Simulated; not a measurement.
Subject: the energy of configuration A over configuration B. The value is E(A) − E(B).

Cell A: a slab of composition Fe13 built on Fe (bcc, Im-3m) (100), with 8 atoms on that crystal's sites, 13 atoms, square cell of 2.83 Å (8.0 Å²), symmetry P4/mmm within 0.02 Å, 15.2 Å thick under 18 Å of vacuum, in-plane vectors held at the crystal's; planes from bottom to top: Fe × 13; spin state with PBE: run without spin, k-point mesh 16×16×1.
```xyz
13
Lattice="2.8318 0.0000 0.0000 0.0000 2.8318 0.0000 0.0000 0.0000 32.9910" Properties=species:S:1:pos:R:3 pbc="T T T"
Fe     0.0000     0.0000     8.8710
Fe     1.4159     1.4159     9.9606
Fe     0.0000     0.0000    11.3367
Fe     1.4159     1.4159    12.6503
Fe     0.0000     0.0000    13.8992
Fe     1.4159     1.4159    15.1929
Fe     0.0000     0.0000    16.4955
Fe     1.4159     1.4159    17.7982
Fe     0.0000     0.0000    19.0919
Fe     1.4159     1.4159    20.3407
Fe     0.0000     0.0000    21.6543
Fe     1.4159     1.4159    23.0305
Fe     0.0000     0.0000    24.1201
```

Cell B: a slab of Fe (bcc, Im-3m) cut along (100), 13 atoms, square cell of 2.83 Å (8.0 Å²), symmetry P4/mmm within 0.02 Å, 17.0 Å thick under 16 Å of vacuum, in-plane vectors held at the crystal's; planes from bottom to top: Fe × 13; all atoms within 0.5 Å of the crystal's sites, in a cell too small to show a reconstruction; spin state with PBE: parallel moments, net moment 30.4 μB a cell, k-point mesh 16×16×1.
```
Fe
1.0
    2.83184     0.00000     0.00000
    0.00000     2.83184     0.00000
    0.00000     0.00000    32.99105
Fe
13
Direct
  0.00000   0.00000   0.24212
  0.50000   0.50000   0.28428
  0.00000   0.00000   0.32829
  0.50000   0.50000   0.37129
  0.00000   0.00000   0.41416
  0.50000   0.50000   0.45712
  0.00000   0.00000   0.50000
  0.50000   0.50000   0.54288
  0.00000   0.00000   0.58584
  0.50000   0.50000   0.62871
  0.00000   0.00000   0.67171
  0.50000   0.50000   0.71572
  0.00000   0.00000   0.75788
```

Plane-wave PAW calculations with the program, its default PAW set, cutoff 420 eV. The structures are at rest with PBE, within the held lattices. Neutral cells; Fermi-Dirac smearing of at most 0.10 eV in the solids, energies taken to zero width. A dispersion term (D3(BJ), or D4 for r2SCAN) was computed beside these levels and is taken off wherever the name lacks it. Static lattices, no vibrational contributions. No structure search was made; lower ones may exist. Spin states are those reached from the starting moments, not proven ground states. No correction for cell size. Cell A has symmetry P4/mmm within 0.02 Å and got no random move, so less symmetric positions, which may lie lower, weren't tried.

**Question.** What is the computed value (PBE)?

**Answer.** 6.07 eV for A less B, so B lies lower.
